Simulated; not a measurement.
This concerns the formation energy of SiC (NiAs type, P6₃/mmc) from the elements. Reaction: C (graphite) + Si (diamond) → SiC (NiAs type). Negative: the products are lower in energy. The value is per atom of the solid.

SiC (NiAs type, P6₃/mmc), 4 atoms in the cell; this is a structure built by hand that this text hasn't matched to a measured one, k-point mesh 18×18×8 on the run's own vectors.
```xyz
4
Lattice="2.8425 0.0000 0.0000 -1.4213 2.4617 0.0000 0.0000 0.0000 4.7134" Properties=species:S:1:pos:R:3 pbc="T T T"
Si     0.0000     0.0000     0.0000
Si     0.0000     0.0000     2.3567
C      0.0000     1.6411     1.1783
C      1.4213     0.8206     3.5350
```

C (graphite, P6₃/mmc), 4 atoms in the cell, k-point mesh 18×18×6 on the run's own vectors. Conventional cell: a = b = 2.465 Å, c = 6.742 Å, α = β = 90.00°, γ = 120.00°.

Si (diamond, Fd-3m), 2 atoms in the cell, k-point mesh 10×10×10 on the run's own vectors. Conventional cell: a = b = c = 5.421 Å, α = β = γ = 90.00°.

Plane-wave PAW calculations with the program, its default PAW set, cutoff 420 eV, 500 eV for r2SCAN. The structures are at rest with PBE+D3(BJ); other levels are single points on them. Neutral cells; Fermi-Dirac smearing of at most 0.05 eV in the solids, energies taken to zero width. The lattices are those relaxed with PBE+D3(BJ), so at other levels the solids can be strained, which adds to the spread. A dispersion term (D3(BJ), or D4 for r2SCAN) was computed beside these levels and is taken off wherever the name lacks it. Static lattices, no vibrational contributions.

**Question.** Give the value at the level PBE+D3(BJ).

**Answer.** 0.43 eV/atom, for C (graphite) + Si (diamond) → SiC (NiAs type).

**Question.** How does the value move with the functional?

**Answer.** 
```tsv
Level	value (eV/atom)	less PBE+D3(BJ)
PBE	0.57	0.14
r2SCAN	0.55	0.12
```

The levels shown span 0.14 eV/atom, from PBE+D3(BJ) (0.43) to PBE (0.57).
